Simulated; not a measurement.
A run: Si with a change (pressure 5 GPa); PBE, scalar-relativistic without spin-orbit coupling, earlier PAW set.

Input:

Input:
```yaml
crystal:
  lattice:
    - [-3.2925703934, 3.2925703934, 3.2925703934]
    - [3.2925703934, -3.2925703934, 3.2925703934]
    - [3.2925703934, 3.2925703934, -3.2925703934]
  atoms:
    - { symbol: Si, position: [0.2046213286, 0.2046213286, 0.2046213286] }
    - { symbol: Si, position: [0.5, 0, 0.2953786714] }
    - { symbol: Si, position: [0.2953786714, 0.5, 0] }
    - { symbol: Si, position: [0, 0.2953786714, 0.5] }
    - { symbol: Si, position: [0.7953786714, 0.7953786714, 0.7953786714] }
    - { symbol: Si, position: [0.5, 0, 0.7046213286] }
    - { symbol: Si, position: [0.7046213286, 0.5, 0] }
    - { symbol: Si, position: [0, 0.7046213286, 0.5] }
basis: { ecutwfc: 420, ecutrho_ratio: 4, xc_grid: 2, fft_grid_basis: typed }
kpoints: { mp_grid: { grid: [10, 10, 10] } }
hamiltonian:
  xc: pbe
  dispersion: none
  pseudopotentials: { paw: { folder: ./paw }, kind: paw }
scf: { occupations: { method: fermi_dirac, width: 0.05 } }
relax: { f_tol: 0.01, max_steps: 60, cell: { stress_tol: 0.02, p_target: 5.0 } }
output: { forces: true, stress: true }
checkpoint: { write: state.ck, write_every: 1000 }
```

Output (explanatory and most iteration lines left out):

```
Relaxation: its limit of steps is 60 (relax.max_steps)
Pseudopotential: Si, paw, valence charge 4
Crystal: 8 atoms, lattice volume = 142.779 Å³
Basis set: ecut = 420 eV, 2779 PW (Γ), exchange–correlation on 80×80×80 points (8 copies of the dense FFT grid, shifted against one another)
Bands: 24, of which v1, the nominal top of the filled ones, is band 16 counted from 1 (15 counted from 0)
Symmetry: 24 space group operations
Space group: Ia-3 (ITA 206), of the structure as read, at distance tolerance 5.2e-5 Å
k-points: 61 of 1000
Functional: x = pbe(κ = 0.804, μ = 0.2195149727645171), c = pbe(β = 0.06672455060314922)
SCF iter   1: F=—  HF=-5085.835780 eV  |F-HF|=—  |Δ(HF+E_count)|=         —  Δρ=4.64e-2  dr2=2.79e0  ethr=3.10e-3  ⟨swp⟩=8.6  Hψ=9659  notcnv=0  defer=4
SCF iter   2: F=—  HF=-5085.413432 eV  |F-HF|=—  |Δ(HF+E_count)|=   4.22e-1  Δρ=2.77e-2  dr2=1.02e0  ethr=3.10e-3  ⟨swp⟩=1.0  Hψ=1955  notcnv=0  defer=18
SCF 1 converged in 7 iterations: F = -5085.193783 eV  dr2 = 1.54e-9
relax step   1: F+E_penalty+E_count = -5085.19378300 eV  Δ(F+E_penalty+E_count) = +0.000e0 eV  max|allowed force component| = 1.266e-5 eV/Å  Δτ_max = 0.0000 Å  P = +3.000 GPa  Ω = 142.779 Å³  (7 SCF iters, dr2 threshold 1.00e-7 eV, accepted)
[... steps on the carried basis left out ...]
relax step   5: F+E_penalty+E_count = -5085.12419954 eV  Δ(F+E_penalty+E_count) = +6.413e-5 eV  max|allowed force component| = 4.033e-5 eV/Å  Δτ_max = 0.0000 Å  P = +5.001 GPa  Ω = 139.981 Å³  stress off target by 1.08e-3 GPa  SCF on the basis re-selected at this cell (its energy is not comparable with the rows above)  (3 SCF iters)
SCF converged after 3 iterations
Free energy (F): -5085.124200 eV
Internal energy: -5085.116819 eV  (E = F + TS)
E sigma→0 (E₀):  -5085.120509 eV
Entropy (-TS):   -0.007381 eV (-0.923 meV/atom)
Fermi energy:    8.021744 eV
--- Forces (eV/Å), atoms counted from 1 ---
  atom   1  Si     0.00004033     0.00004033     0.00004033
  atom   2  Si    -0.00004033    -0.00004033     0.00004033
  atom   3  Si     0.00004033    -0.00004033    -0.00004033
  atom   4  Si    -0.00004033     0.00004033    -0.00004033
  atom   5  Si    -0.00004033    -0.00004033    -0.00004033
  atom   6  Si     0.00004033     0.00004033    -0.00004033
  atom   7  Si    -0.00004033     0.00004033     0.00004033
  atom   8  Si     0.00004033    -0.00004033     0.00004033
--- Stress (GPa, compression-positive) ---
        5.001076       0.000000      -0.000000
        0.000000       5.001076      -0.000000
        0.000000      -0.000000       5.001076
  P = ⅓ Tr σ = 5.0011 GPa (50.011 kbar)
--- Relaxed structure (4 steps of the walk, 4 accepted, 1 SCFs on fresh bases) ---
  cell:  # Å, volume = 139.9805 Å³
    - [-3.270914693085184, 3.270914693085184, 3.270914693085184]
    - [3.270914693085184, -3.270914693085184, 3.270914693085184]
    - [3.270914693085184, 3.270914693085184, -3.270914693085184]
  atoms:
    - { symbol: Si, position: [0.20567194439463513, 0.20567194439463513, 0.20567194439463513] }
    - { symbol: Si, position: [0.5000000000000001, 0.0, 0.294328055605365] }
    - { symbol: Si, position: [0.294328055605365, 0.5000000000000001, 0.0] }
    - { symbol: Si, position: [0.0, 0.294328055605365, 0.5000000000000001] }
    - { symbol: Si, position: [0.7943280556053649, 0.7943280556053649, 0.7943280556053649] }
    - { symbol: Si, position: [0.5000000000000001, 0.0, 0.7056719443946352] }
    - { symbol: Si, position: [0.7056719443946352, 0.5000000000000001, 0.0] }
    - { symbol: Si, position: [0.0, 0.7056719443946352, 0.5000000000000001] }
```

Load acts through the strain it causes; cell and atoms are relaxed under it. Whether these cells are dynamically stable was not tested. No other phases were tried under pressure. The cell was made from Si (space group Ia-3, No. 206) by this change: pressure 5 GPa. This is not the structure that Si has at room temperature and ambient pressure.
